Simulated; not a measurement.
Start from LaOF (space group R-3m, No. 166; a = 4.0132 Å, c = 20.0677 Å (hexagonal axes)).

All numbers come from PBEsol, PAW, 420 eV (scalar-relativistic without spin-orbit coupling; not spin-polarised, so magnetism of the added carriers was not tested).

Carriers are added at fixed cell with a uniform background; the Fermi–Dirac width is that of 300 K.

One change was made to it. Results:

| quantity | base | after |
|---|---|---|
| gap between the host's bands | 4.22 eV | 4.50 eV |
| gap character | direct at H₀–L (14 % along) | direct at H₀–L (14 % along) |
| Fermi level relative to the doped band's edge (positive inside the band; to 0.05 eV) | – | +0.15 eV |
| largest internal atomic displacement | – | 0.023 Å |

Which change produced these results?
A. electrons 1.0×10^22 cm⁻³
B. holes 3.0×10^21 cm⁻³
C. electrons 2.0×10^21 cm⁻³
D. holes 1.0×10^22 cm⁻³

B, holes 3.0×10^21 cm⁻³. For comparison, the gap between the host's bands in the other runs: electrons 1.0×10^22 cm⁻³ gives 3.59 eV; holes 1.0×10^22 cm⁻³ gives 5.12 eV; electrons 2.0×10^21 cm⁻³ gives 4.12 eV.

Carriers are added with a uniform compensating background; total energy and stress of such cells depend on the potential's zero and are not compared; many-body gap narrowing is missing at this level. Whether these cells are dynamically stable was not tested.
